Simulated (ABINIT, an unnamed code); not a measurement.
An ABINIT input for a self-consistent single point of Rb₃Ba (I4/mmm, 4 atoms in the cell) (DFT, PBEsol, plane waves, norm-conserving pseudopotentials (PseudoDojo nc-sr-04 PBEsol standard)):

```
# Rb3Ba, PseudoDojo nc-sr-04 PBEsol standard
pp_dirpath "./"
pseudos "Rb.upf, Ba.upf"
acell 3*1.0 Angstrom
rprim
        -3.3825860000    3.3825860000    7.3956750000
         3.3825860000   -3.3825860000    7.3956750000
         3.3825860000    3.3825860000   -7.3956750000
natom 4
ntypat 2
znucl 37 56
typat 1 1 1 2
xred
         0.7500000000    0.2500000000    0.5000000000
         0.2500000000    0.7500000000    0.5000000000
         0.5000000000    0.5000000000    0.0000000000
         0.0000000000    0.0000000000    0.0000000000
ecut 28
occopt 3
tsmear 0.1 eV
nband 25
kptopt 1
ngkpt 5 5 5
nshiftk 1
shiftk 0 0 0
nstep 80
tolvrs 1.0e-11
prtwf 0
prtden 0
enunit 2
```

Give the unnamed-code input for the same structure, mesh, smearing and functional.

One input that does it (others would too):

Unnamed-code input:
```yaml
crystal:
  lattice:
    - [-3.382586, 3.382586, 7.395675]
    - [3.382586, -3.382586, 7.395675]
    - [3.382586, 3.382586, -7.395675]
  atoms:
    - { symbol: Rb, position: [0.750000, 0.250000, 0.500000] }
    - { symbol: Rb, position: [0.250000, 0.750000, 0.500000] }
    - { symbol: Rb, position: [0.500000, 0.500000, 0.000000] }
    - { symbol: Ba, position: [0.000000, 0.000000, 0.000000] }
kpoints:
  mp_grid: { grid: [5, 5, 5] }
hamiltonian:
  xc: pbesol
  pseudopotentials: { paw: { folder: ./paw }, kind: paw }
scf:
  occupations: { method: fermi_dirac, width: 0.1 }
output:
  forces: true
  eigenvalues: true
  stress: true
```

Basis settings and potentials, where a program has them, do not carry over. This input uses DFT, PBEsol, plane waves, PAW files made with PBE. Both were run: pressure -0.28 GPa in ABINIT and -0.27 in the unnamed code. The unnamed code's pressure is the one without its finite-basis correction.

On ABINIT: the starting cell comes from a database of computed structures (which also holds hypothetical and non-ambient phases and stackings), without a prior relaxation at this level. Its lattice was rescaled by a random factor within 2.5 % of one.

On the unnamed code: the starting cell comes from a database of computed structures (which also holds hypothetical and non-ambient phases and stackings), without a prior relaxation at this level. Its lattice was rescaled by a random factor within 2.5 % of one.
